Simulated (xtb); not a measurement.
xtb 6.7.1, GFN1-xTB: Ru(CO)4(C2H4) (C=C.[O+]#[C-]->[Ru](<-[C-]#[O+])(<-[C-]#[O+])<-[C-]#[O+]), 15 atoms. The geometry is a generated start, not checked to be a minimum at this level.

```json
{
 "method": "GFN1-xTB",
 "--acc": "1 (default)",
 "--etemp (K)": "300 (default)",
 "detailed input (--input)": "none: ANC optimiser, Lindh (1995) Hessian, microcycle=20, maxdispl=1.0, hlow=0.01 (default)",
 "basis_functions": "58",
 "valence_electrons": "60"
}
```

```xyz
15

Ru    -0.3773     0.4468     0.0584
O     -0.2960     0.1057     3.0625
C     -0.3346     0.2282     1.9262
O     -3.3987     0.0898     0.0889
C     -2.2571     0.1487     0.0586
O      0.5644     3.3190     0.4139
C      0.2804     2.2203     0.2706
O     -0.4632     0.8171    -2.9418
C     -0.4231     0.6780    -1.8079
C      1.5367    -0.7544    -0.1189
C      0.4575    -1.6424    -0.2188
H      2.1104    -0.5252    -1.0131
H      2.1295    -0.7525     0.7928
H      0.2465    -2.3046     0.6174
H      0.2246    -2.0745    -1.1888
```

Charge 0 and multiplicity 1 are set for this test and not shown to be the ground state.

The structure is relaxed from this start with --opt LEVEL for the levels crude, sloppy, loose, lax, normal, tight, vtight, extreme, once each. Up to the end of the extreme run atoms move by at most 0.50 Å along an axis.

Choose the cheapest level whose final energy lies within 5 meV of that of extreme.

loose: 22 cycles against 51, ending 3.1 meV above.

```csv
level,cycles,energy above the extreme run (meV),gradient norm (eV/Å)
crude,5,72,0.26
sloppy,15,18,0.12
loose,22,3.1,0.069
lax,30,1.9,0.075
normal,37,0.080,0.030
tight,39,0.021,0.015
vtight,42,under 0.01,0.0045
extreme,51,—,0.0017
```
